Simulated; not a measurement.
# Uncharged defects in Mo (bcc)

Each row is a formation energy against the perfect crystal and the reservoirs in brackets; V_X is an empty X site, X_Y an X atom on a Y site, X_i an atom off the sites. Values in eV.

Computed with an electronic-structure code (plane waves, PAW), its PAW set soft_1, cutoff 420 eV, 500 eV for r2SCAN. The structures are at rest with PBE, within the held lattices; other levels are single points on them. Neutral cells; Fermi-Dirac smearing of at most 0.10 eV in the solids, energies taken to zero width. The lattices are those relaxed with PBE, so at other levels the solids can be strained, which adds to the spread. Larger cells are relaxed from a start prepared with the learned potential CHGNet, on a coarser mesh till forces fall under 0.03 eV/Å, which some starts already meet. A dispersion term (D3(BJ), or D4 for r2SCAN) was computed beside these levels and is taken off wherever the name lacks it. Space groups of crystals are read within 0.01 Å. Nuclei at rest; no vibrational terms. The structures are the rest points that the relaxations reached, not proven lowest. Spin-orbit coupling is left out. No correction for cell size. The 16-site cell is far too small for Mo_i: the interstitial is squeezed by its own images in a held lattice, so its energy lies well above that of an isolated interstitial. For some rows: mesh and cell size may move defect energies by 0.1 eV or more. For some rows a cell is symmetric and got no random move, so less symmetric positions weren't tried.

| system | PBE | r2SCAN |
|---|---|---|
| Mo_i (16 sites; Mo_i amid 5 Mo) | 9.32 | 9.24 |
| Al_Mo (64 sites; Al (fcc)) | -0.41 | -0.44 |
| V_Mo (54 sites; V_Mo amid 8 Mo) | 2.87 | 3.23 |
| Re_Mo (64 sites; Re (hcp)) | 0.09 | [?] |

### Question
Complete the blanks.

### Answer

- Re_Mo (64 sites; Re (hcp)), r2SCAN: 0.02

The program is a quantum-chemistry and plane-wave code.
